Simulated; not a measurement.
Mg on the Al site + 1 H in wurtzite AlN. Computed with PBE, PAW (plane waves to 420 eV).

The input as run:

Input:
```yaml
crystal:
  lattice:
    - [9.39076269, 0.0, 0.0]
    - [0.0, 10.84351872, 0.0]
    - [0.0, 0.0, 10.0363228]
  atoms:
    - { symbol: Mg, position: [0.0005370006, 0.1701487759, 0.503235009] }
    - { symbol: Al, position: [0.0030475687, 0.3301849514, 0.2526208984] }
    - { symbol: Al, position: [0.1657840256, 0.087949432, 0.2518074786] }
    - { symbol: Al, position: [0.1669826987, 0.4220729328, 0.4998547661] }
    - { symbol: N, position: [0.0058920186, 0.1686017125, 0.1903714186] }
    - { symbol: N, position: [-0.0021806851, 0.3320360079, 0.4448254789] }
    - { symbol: N, position: [0.1729511145, 0.0824684035, 0.4388456308] }
    - { symbol: N, position: [0.1662262351, 0.4165239341, 0.188602427] }
    - { symbol: Al, position: [0.0009570187, 0.1667083318, 0.9986326076] }
    - { symbol: Al, position: [-0.0050842093, 0.3303251935, 0.750211821] }
    - { symbol: Al, position: [0.1606539317, 0.0818453877, 0.7498424684] }
    - { symbol: Al, position: [0.1672114036, 0.4169998776, 0.9992601993] }
    - { symbol: N, position: [-0.0004941603, 0.1719364873, 0.6911467937] }
    - { symbol: N, position: [0.0003637076, 0.3338801614, 0.9399662962] }
    - { symbol: N, position: [0.1659409933, 0.0834038764, 0.9388030201] }
    - { symbol: N, position: [0.1637549362, 0.4215329309, 0.690204951] }
    - { symbol: Al, position: [0.0003592853, 0.6663820019, 0.4978438322] }
    - { symbol: Al, position: [0.000713376, 0.8336233495, 0.2491265265] }
    - { symbol: Al, position: [0.1660548528, 0.5838893642, 0.2482762642] }
    - { symbol: Al, position: [0.1640040037, 0.9205805177, 0.5020296099] }
    - { symbol: N, position: [-0.0008957598, 0.6664373599, 0.189183066] }
    - { symbol: N, position: [-0.0007633262, 0.8284790226, 0.4366048819] }
    - { symbol: N, position: [0.1660473908, 0.5839119827, 0.439662288] }
    - { symbol: N, position: [0.1657646845, 0.9168870609, 0.1891962851] }
    - { symbol: Al, position: [-0.0004228069, 0.6669332787, 0.9993676343] }
    - { symbol: Al, position: [-0.000672212, 0.8335687923, 0.7492025713] }
    - { symbol: Al, position: [0.1662990089, 0.5838028928, 0.7492707571] }
    - { symbol: Al, position: [0.1670945066, 0.9173581172, 0.9989090524] }
    - { symbol: N, position: [0.0008317124, 0.6664119948, 0.6890333298] }
    - { symbol: N, position: [0.0009409905, 0.8334733327, 0.9393059713] }
    - { symbol: N, position: [0.1669227205, 0.5829930471, 0.9401658256] }
    - { symbol: N, position: [0.1730433603, 0.9165434302, 0.6897340783] }
    - { symbol: Al, position: [0.3272559298, 0.1661801218, 0.5003846464] }
    - { symbol: Al, position: [0.3332629705, 0.3341489437, 0.2487689012] }
    - { symbol: Al, position: [0.499842662, 0.0830771552, 0.2494563526] }
    - { symbol: Al, position: [0.4997995329, 0.4166396354, 0.4994926201] }
    - { symbol: N, position: [0.3325645206, 0.1669613229, 0.1898142722] }
    - { symbol: N, position: [0.3318494265, 0.3383021113, 0.437149408] }
    - { symbol: N, position: [0.4990995037, 0.0835407266, 0.4391740014] }
    - { symbol: N, position: [0.4992161787, 0.417143754, 0.1894072587] }
    - { symbol: Al, position: [0.3325490341, 0.1671345966, 0.9985162177] }
    - { symbol: Al, position: [0.3325904811, 0.3333661263, 0.749181683] }
    - { symbol: Al, position: [0.5002431196, 0.0834365208, 0.7477559823] }
    - { symbol: Al, position: [0.5005534179, 0.4160554564, 0.9989323434] }
    - { symbol: N, position: [0.3361825671, 0.1710475699, 0.6918795403] }
    - { symbol: N, position: [0.3335455854, 0.332535995, 0.9395339689] }
    - { symbol: N, position: [0.5008549044, 0.0830106348, 0.9391771295] }
    - { symbol: N, position: [0.4995987183, 0.4167310964, 0.6885724299] }
    - { symbol: Al, position: [0.3333221206, 0.6670059881, 0.499434503] }
    - { symbol: Al, position: [0.3335010772, 0.8327803441, 0.249266221] }
    - { symbol: Al, position: [0.4994789, 0.5829627557, 0.249253453] }
    - { symbol: Al, position: [0.4997667714, 0.917323719, 0.4991187384] }
    - { symbol: N, position: [0.3340691565, 0.6670320171, 0.1898012864] }
    - { symbol: N, position: [0.3326414472, 0.8331916933, 0.4399851481] }
    - { symbol: N, position: [0.5008092363, 0.58317785, 0.4398339038] }
    - { symbol: N, position: [0.5001189279, 0.9164465541, 0.188526352] }
    - { symbol: Al, position: [0.3327355527, 0.6672975173, 0.9987796332] }
    - { symbol: Al, position: [0.3330149941, 0.8340965952, 0.7488043724] }
    - { symbol: Al, position: [0.499790209, 0.5839135392, 0.7480057319] }
    - { symbol: Al, position: [0.4997776941, 0.9164900159, 0.9994673526] }
    - { symbol: N, position: [0.3337613662, 0.6660768842, 0.6888962306] }
    - { symbol: N, position: [0.3340342505, 0.8338637882, 0.9395973128] }
    - { symbol: N, position: [0.4995429072, 0.5833854049, 0.9385976292] }
    - { symbol: N, position: [0.4994894046, 0.917365943, 0.6894549773] }
    - { symbol: Al, position: [0.6714331918, 0.1703182996, 0.4980840511] }
    - { symbol: Al, position: [0.6669263309, 0.3338746496, 0.2479813102] }
    - { symbol: Al, position: [0.8364950301, 0.0835452219, 0.2538061695] }
    - { symbol: Al, position: [0.8300161343, 0.4147289558, 0.4939553805] }
    - { symbol: N, position: [0.6664438176, 0.1666558651, 0.1902558856] }
    - { symbol: N, position: [0.66171391, 0.3338497147, 0.4431191701] }
    - { symbol: N, position: [0.8284471491, 0.0863976143, 0.4413527718] }
    - { symbol: N, position: [0.8324862133, 0.4163014529, 0.1892416782] }
    - { symbol: Al, position: [0.6674237132, 0.1664125236, 0.9990926449] }
    - { symbol: Al, position: [0.6657929856, 0.3336118318, 0.7484032695] }
    - { symbol: Al, position: [0.8302442328, 0.0821549196, 0.7435403347] }
    - { symbol: Al, position: [0.8341553391, 0.4162433307, 0.9985578954] }
    - { symbol: N, position: [0.6705818744, 0.1649296045, 0.685048203] }
    - { symbol: N, position: [0.6671443002, 0.3328226816, 0.9399315235] }
    - { symbol: N, position: [0.8342287081, 0.0834351286, 0.9396840942] }
    - { symbol: N, position: [0.8274336845, 0.4180684147, 0.6876593006] }
    - { symbol: Al, position: [0.6672159916, 0.6673456665, 0.49865804] }
    - { symbol: Al, position: [0.6660525329, 0.8328206395, 0.2482074338] }
    - { symbol: Al, position: [0.8340311914, 0.5827644716, 0.2486139055] }
    - { symbol: Al, position: [0.8312895632, 0.9199293643, 0.5030497596] }
    - { symbol: N, position: [0.6676192774, 0.6666412516, 0.1892893872] }
    - { symbol: N, position: [0.6670566651, 0.8332297314, 0.4401952511] }
    - { symbol: N, position: [0.8331157291, 0.5840793198, 0.4397201184] }
    - { symbol: N, position: [0.8329500286, 0.9159285387, 0.189184927] }
    - { symbol: Al, position: [0.6663388303, 0.6668496618, 0.9994353185] }
    - { symbol: Al, position: [0.665763728, 0.833531788, 0.7488268978] }
    - { symbol: Al, position: [0.8332592664, 0.5832879151, 0.7477234878] }
    - { symbol: Al, position: [0.833257291, 0.9174267459, 0.9989692848] }
    - { symbol: N, position: [0.6673440995, 0.6667058164, 0.6887508861] }
    - { symbol: N, position: [0.6667347351, 0.8341459674, 0.9395548337] }
    - { symbol: N, position: [0.8340033878, 0.5832844034, 0.9387448333] }
    - { symbol: N, position: [0.8283762524, 0.9200546588, 0.6884741429] }
    - { symbol: H, position: [-0.003480958, 0.4226192915, 0.4126395659] }
  host:
    repeats: [3, 2, 2]
    atoms:
      - { symbol: Al, position: [0.0, 0.3333333, 0.9972324] }
      - { symbol: Al, position: [0.0, 0.6666667, 0.4972324] }
      - { symbol: Al, position: [0.5, 0.1666667, 0.4972324] }
      - { symbol: Al, position: [0.5, 0.8333333, 0.9972324] }
      - { symbol: N, position: [0.0, 0.3333333, 0.3787676] }
      - { symbol: N, position: [0.0, 0.6666667, 0.8787676] }
      - { symbol: N, position: [0.5, 0.1666667, 0.8787676] }
      - { symbol: N, position: [0.5, 0.8333333, 0.3787676] }
basis:
  ecutwfc: 420
  ecutrho_ratio: 4
  xc_grid: 2
kpoints:
  mp_grid: { grid: [2, 2, 2], shift: [0.5, 0.5, 0.5] }
hamiltonian:
  xc: pbe
  dispersion: none
  pseudopotentials: { kind: paw }
scf:
  n_extra_bands: 15
  occupations: { method: fermi_dirac, width: 0.01 }
relax:
  f_tol: 0.02
  max_steps: 90
checkpoint:
  write: qp0m0.run
  write_every: 1000
output:
  forces: true
```

Program output, shortened and rounded:

```
Relaxation: its limit of steps is 90 (relax.max_steps)
WARN dft: RAYON_NUM_THREADS=4 ignored (pool sized by the plan → 4); use --threads N
Pseudopotentials: kind: paw
Pseudopotential: Mg, paw, valence charge 10
Pseudopotential: Al, paw, valence charge 3
Pseudopotential: N, paw, valence charge 5
Pseudopotential: H, paw, valence charge 1
Functional definition: PBE
Crystal: 97 atoms, lattice volume = 1021.988 Å³
Basis set: ecut = 420 eV, 19919 PW (Γ), exchange–correlation on 128×150×144 points (8 copies of the dense FFT grid, shifted against one another)
Bands: 211, of which v1, the nominal top of the filled ones, is band 196 counted from 1 (195 counted from 0)
Symmetry: 1 space group operations
Space group: P1 (ITA 1), of the structure as read, at distance tolerance 1.0e-4 Å
k-points: 4 of 8 (time reversal used)
Initial density: superposition of atomic densities (neutral atoms: chi_scale 0, normalization atom), corrected by the library's trained network
Initial wavefunctions: pseudopotential atomic-orbital guess
Eigensolver: davidson
Functional: x = pbe(κ = 0.804, μ = 0.219515), c = pbe(β = 0.066725)
SCF iter   1: F=—  HF=-45761.667499 eV  |F-HF|=—  |Δ(HF+E_count)|=         —  Δρ=1.63e-3  dr2=1.01e-1  ethr=1.77e-3  ⟨swp⟩=6.0  Hψ=4152  notcnv=0
all-band conjugate gradients solve this SCF's bands
preconditioner: auto → Resta (q_TF=auto, 2.326 Å⁻¹)
SCF iter   2: F=—  HF=-45761.649112 eV  |F-HF|=—  |Δ(HF+E_count)|=   1.84e-2  Δρ=8.55e-4  dr2=2.84e-2  ethr=2.57e-5  ⟨swp⟩=3.0  Hψ=1868  notcnv=0  defer=40
SCF iter   3: F=—  HF=-45761.643595 eV  |F-HF|=—  |Δ(HF+E_count)|=   5.52e-3  Δρ=3.76e-4  dr2=3.00e-3  ethr=7.23e-6  ⟨swp⟩=4.0  Hψ=1624  notcnv=0  defer=40
SCF iter   4: F=—  HF=-45761.637173 eV  |F-HF|=—  |Δ(HF+E_count)|=   6.42e-3  Δρ=1.59e-4  dr2=2.54e-4  ethr=7.65e-7  ⟨swp⟩=2.0  Hψ=1648  notcnv=0  defer=40
SCF iter   5: F=—  HF=-45761.637142 eV  |F-HF|=—  |Δ(HF+E_count)|=   3.09e-5  Δρ=5.80e-5  dr2=2.97e-5  ethr=6.47e-8  ⟨swp⟩=2.0  Hψ=1832  notcnv=0  defer=40
SCF iter   6: F=-45761.637133 eV  HF=-45761.637134 eV  |F-HF|=5.15e-7  |Δ(HF+E_count)|=   7.75e-6  Δρ=1.56e-5  dr2=2.09e-6  ethr=2.55e-9  ⟨swp⟩=4.0  Hψ=3208  notcnv=0
SCF 1 converged in 6 iterations: F = -45761.637133 eV  dr2 = 2.09e-6
relax step   1: F+E_penalty+E_count = -45761.63713342 eV  Δ(F+E_penalty+E_count) = +0.000e0 eV  max|allowed force component| = 3.505e0 eV/Å  Δτ_max = 0.0000 Å  (6 SCF iters, dr2 threshold 1.00e-5 eV, accepted)
[...]
  atom  24  N     -0.00124192    -0.00480360     0.00019858
  atom  25  Al     0.00044014    -0.00168948     0.00132014
  atom  26  Al     0.00030341    -0.00017397    -0.00120007
  atom  27  Al    -0.00240208    -0.00591088    -0.00270874
  atom  28  Al    -0.00056183     0.00564615     0.00010363
  atom  29  N     -0.00006351     0.00081119    -0.00486657
  atom  30  N      0.00001610    -0.00049521     0.00166205
  atom  31  N      0.00006860     0.00627220     0.00017283
  atom  32  N     -0.00024761    -0.00358639    -0.00191777
  atom  33  Al    -0.00540428     0.00424330     0.00416644
  atom  34  Al     0.00189122     0.00040055     0.00140813
  atom  35  Al    -0.00087925     0.00351210    -0.00016500
  atom  36  Al    -0.00039702    -0.00823093     0.00100255
  atom  37  N     -0.00043055    -0.00261049     0.00111162
  atom  38  N      0.00182593     0.00207201    -0.00185436
  atom  39  N      0.00012737    -0.00450121    -0.00203220
  atom  40  N      0.00057545     0.00547948    -0.00070302
  atom  41  Al     0.00094924     0.00227373     0.00019539
  atom  42  Al    -0.00079502     0.00053719    -0.00313801
  atom  43  Al    -0.00018207     0.00510188    -0.00044081
  atom  44  Al    -0.00090677    -0.00516075     0.00141235
  atom  45  N      0.00204138    -0.00446147     0.00037460
  atom  46  N      0.00061226     0.00007791     0.00142503
  atom  47  N      0.00026863    -0.00600495     0.00104579
  atom  48  N      0.00017693     0.00311878    -0.00138103
  atom  49  Al     0.00410268    -0.00089826     0.00579861
  atom  50  Al    -0.00017055     0.00002791    -0.00194953
  atom  51  Al    -0.00010578    -0.00640350    -0.00276780
  atom  52  Al    -0.00021975     0.00622145     0.00185761
  atom  53  N      0.00071096     0.00204311     0.00013609
  atom  54  N      0.00080932    -0.00122837    -0.00080459
  atom  55  N      0.00003188     0.00621361     0.00022420
  atom  56  N      0.00042316    -0.00425504     0.00045566
  atom  57  Al     0.00096828    -0.00062613    -0.00043616
  atom  58  Al    -0.00075265    -0.00121580    -0.00189700
  atom  59  Al     0.00009140    -0.00475148    -0.00044548
  atom  60  Al    -0.00007943     0.00705252     0.00036333
  atom  61  N     -0.00035683     0.00325479    -0.00238057
  atom  62  N     -0.00084202    -0.00146835     0.00058303
  atom  63  N     -0.00033301     0.00611809     0.00148181
  atom  64  N      0.00029359    -0.00521398    -0.00046193
  atom  65  Al    -0.00162607     0.00216740     0.00487147
  atom  66  Al    -0.00075179    -0.00011090    -0.00087745
  atom  67  Al    -0.00415634     0.00130929    -0.00702479
  atom  68  Al     0.00359587    -0.00079388     0.00596814
  atom  69  N      0.00038949    -0.00268516     0.00137546
  atom  70  N      0.00290515     0.00055479    -0.00148674
  atom  71  N      0.00352887    -0.00242616    -0.00301625
  atom  72  N      0.00204153     0.00253392     0.00150307
  atom  73  Al    -0.00087746     0.00178882    -0.00008981
  atom  74  Al     0.00118785    -0.00021799     0.00056932
  atom  75  Al     0.00238462     0.00608763    -0.00057874
  atom  76  Al    -0.00426475    -0.00302871    -0.00238042
  atom  77  N     -0.00050981    -0.00374743    -0.00092260
  atom  78  N     -0.00019580     0.00030766     0.00053651
  atom  79  N     -0.00003790    -0.00564095     0.00179437
  atom  80  N     -0.00110813     0.00539298    -0.00050737
  atom  81  Al     0.00135993     0.00033095     0.00280040
  atom  82  Al     0.00073254    -0.00095434    -0.00054487
  atom  83  Al     0.00023037    -0.00516545     0.00225202
  atom  84  Al     0.00083594     0.00484603     0.00241792
  atom  85  N     -0.00009441     0.00271618    -0.00128941
  atom  86  N     -0.00030768     0.00064880    -0.00082526
  atom  87  N     -0.00087210    -0.00057308    -0.00217834
  atom  88  N      0.00121103    -0.00455189     0.00076970
  atom  89  Al    -0.00061610    -0.00036489    -0.00121962
  atom  90  Al     0.00067307    -0.00128402    -0.00270281
  atom  91  Al     0.00189394    -0.00486216    -0.00285711
  atom  92  Al     0.00045885     0.00589489    -0.00032114
  atom  93  N      0.00069824     0.00237975    -0.00150198
  atom  94  N      0.00044349    -0.00139106     0.00075712
  atom  95  N     -0.00001994     0.00578446    -0.00092051
  atom  96  N     -0.00033961    -0.00463471    -0.00133989
  atom  97  H     -0.00127940     0.01150117    -0.00131684
  max |Σ_I F_I| component: 1.44e-4 eV/Å
--- Band table ---
  band table: none
--- Relaxed structure (7 steps of the walk, 7 accepted, 0 SCFs on fresh bases) ---
  F+E_penalty+E_count = -45764.07892252 eV   max|allowed force component| = 1.150e-2 eV/Å
  atoms:
    - { symbol: Mg, position: [-0.000282, 0.167824, 0.496368] }
    - { symbol: Al, position: [-0.000279, 0.331131, 0.234246] }
    - { symbol: Al, position: [0.168718, 0.081585, 0.249207] }
    - { symbol: Al, position: [0.177876, 0.419480, 0.505642] }
    - { symbol: N, position: [-0.000255, 0.164329, 0.189585] }
    - { symbol: N, position: [-0.000280, 0.357096, 0.430178] }
    - { symbol: N, position: [0.176623, 0.079384, 0.435397] }
    - { symbol: N, position: [0.167777, 0.417138, 0.188843] }
    - { symbol: Al, position: [-0.000256, 0.164842, 0.996676] }
    - { symbol: Al, position: [-0.000274, 0.333002, 0.753631] }
    - { symbol: Al, position: [0.165590, 0.084151, 0.749467] }
    - { symbol: Al, position: [0.168082, 0.417670, 0.998619] }
    - { symbol: N, position: [-0.000238, 0.169190, 0.700664] }
    - { symbol: N, position: [-0.000253, 0.334792, 0.944494] }
    - { symbol: N, position: [0.167680, 0.082502, 0.940834] }
    - { symbol: N, position: [0.166962, 0.416901, 0.692731] }
    - { symbol: Al, position: [-0.000274, 0.668835, 0.500216] }
    - { symbol: Al, position: [-0.000260, 0.833527, 0.249187] }
    - { symbol: Al, position: [0.167802, 0.584121, 0.248216] }
    - { symbol: Al, position: [0.167708, 0.917764, 0.498108] }
    - { symbol: N, position: [-0.000265, 0.665982, 0.190547] }
    - { symbol: N, position: [-0.000260, 0.833726, 0.439830] }
    - { symbol: N, position: [0.167003, 0.583602, 0.440413] }
    - { symbol: N, position: [0.166570, 0.915069, 0.188673] }
    - { symbol: Al, position: [-0.000262, 0.667228, 0.999482] }
    - { symbol: Al, position: [-0.000264, 0.834464, 0.748634] }
    - { symbol: Al, position: [0.166588, 0.584687, 0.750347] }
    - { symbol: Al, position: [0.166742, 0.916088, 0.998746] }
    - { symbol: N, position: [-0.000267, 0.666848, 0.690340] }
    - { symbol: N, position: [-0.000259, 0.833171, 0.939357] }
    - { symbol: N, position: [0.166644, 0.584095, 0.940375] }
    - { symbol: N, position: [0.166529, 0.917003, 0.689612] }
    - { symbol: Al, position: [0.333891, 0.164110, 0.499010] }
    - { symbol: Al, position: [0.333423, 0.332528, 0.248773] }
    - { symbol: Al, position: [0.499757, 0.083392, 0.249465] }
    - { symbol: Al, position: [0.499714, 0.415987, 0.499664] }
    - { symbol: N, position: [0.333917, 0.167085, 0.188692] }
    - { symbol: N, position: [0.334234, 0.332318, 0.440173] }
    - { symbol: N, position: [0.499760, 0.082991, 0.439711] }
    - { symbol: N, position: [0.499723, 0.416674, 0.190498] }
    - { symbol: Al, position: [0.333545, 0.166122, 0.999057] }
    - { symbol: Al, position: [0.334177, 0.332157, 0.750615] }
    - { symbol: Al, position: [0.499750, 0.082993, 0.748884] }
    - { symbol: Al, position: [0.499753, 0.416631, 0.999831] }
    - { symbol: N, position: [0.333419, 0.166759, 0.690210] }
    - { symbol: N, position: [0.333603, 0.333271, 0.940265] }
    - { symbol: N, position: [0.499749, 0.083054, 0.939326] }
    - { symbol: N, position: [0.499726, 0.416644, 0.690116] }
    - { symbol: Al, position: [0.334159, 0.667528, 0.499394] }
    - { symbol: Al, position: [0.333289, 0.833492, 0.249313] }
    - { symbol: Al, position: [0.499729, 0.583140, 0.249427] }
    - { symbol: Al, position: [0.499741, 0.916724, 0.498386] }
    - { symbol: N, position: [0.333812, 0.666659, 0.189737] }
    - { symbol: N, position: [0.333947, 0.831962, 0.439702] }
    - { symbol: N, position: [0.499711, 0.582232, 0.440293] }
    - { symbol: N, position: [0.499734, 0.916760, 0.189649] }
    - { symbol: Al, position: [0.333692, 0.667200, 0.999061] }
    - { symbol: Al, position: [0.333018, 0.833956, 0.748686] }
    - { symbol: Al, position: [0.499729, 0.583361, 0.749495] }
    - { symbol: Al, position: [0.499743, 0.916774, 0.998911] }
    - { symbol: N, position: [0.333200, 0.666595, 0.689994] }
    - { symbol: N, position: [0.333540, 0.833096, 0.939343] }
    - { symbol: N, position: [0.499739, 0.583000, 0.940041] }
    - { symbol: N, position: [0.499739, 0.916587, 0.689286] }
    - { symbol: Al, position: [0.665642, 0.164133, 0.499002] }
    - { symbol: Al, position: [0.666023, 0.332542, 0.248785] }
    - { symbol: Al, position: [0.830786, 0.081587, 0.249216] }
    - { symbol: Al, position: [0.821594, 0.419549, 0.505585] }
    - { symbol: N, position: [0.665585, 0.167097, 0.188694] }
    - { symbol: N, position: [0.665206, 0.332350, 0.440176] }
    - { symbol: N, position: [0.822845, 0.079339, 0.435382] }
    - { symbol: N, position: [0.831676, 0.417145, 0.188841] }
    - { symbol: Al, position: [0.665953, 0.166132, 0.999053] }
    - { symbol: Al, position: [0.665299, 0.332175, 0.750577] }
    - { symbol: Al, position: [0.833914, 0.084161, 0.749454] }
    - { symbol: Al, position: [0.831421, 0.417669, 0.998631] }
    - { symbol: N, position: [0.666075, 0.166764, 0.690205] }
    - { symbol: N, position: [0.665893, 0.333277, 0.940250] }
    - { symbol: N, position: [0.831813, 0.082503, 0.940825] }
    - { symbol: N, position: [0.832511, 0.416924, 0.692704] }
    - { symbol: Al, position: [0.665244, 0.667521, 0.499411] }
    - { symbol: Al, position: [0.666179, 0.833493, 0.249304] }
    - { symbol: Al, position: [0.831682, 0.584133, 0.248204] }
    - { symbol: Al, position: [0.831754, 0.917741, 0.498102] }
    - { symbol: N, position: [0.665647, 0.666653, 0.189746] }
    - { symbol: N, position: [0.665507, 0.831942, 0.439698] }
    - { symbol: N, position: [0.832458, 0.583656, 0.440392] }
    - { symbol: N, position: [0.832907, 0.915068, 0.188671] }
    - { symbol: Al, position: [0.665779, 0.667198, 0.999073] }
    - { symbol: Al, position: [0.666461, 0.833961, 0.748695] }
    - { symbol: Al, position: [0.832880, 0.584689, 0.750355] }
    - { symbol: Al, position: [0.832743, 0.916090, 0.998749] }
    - { symbol: N, position: [0.666258, 0.666599, 0.689999] }
    - { symbol: N, position: [0.665947, 0.833094, 0.939348] }
    - { symbol: N, position: [0.832833, 0.584097, 0.940387] }
    - { symbol: N, position: [0.832951, 0.917010, 0.689604] }
    - { symbol: H, position: [-0.000173, 0.448312, 0.398127] }
```
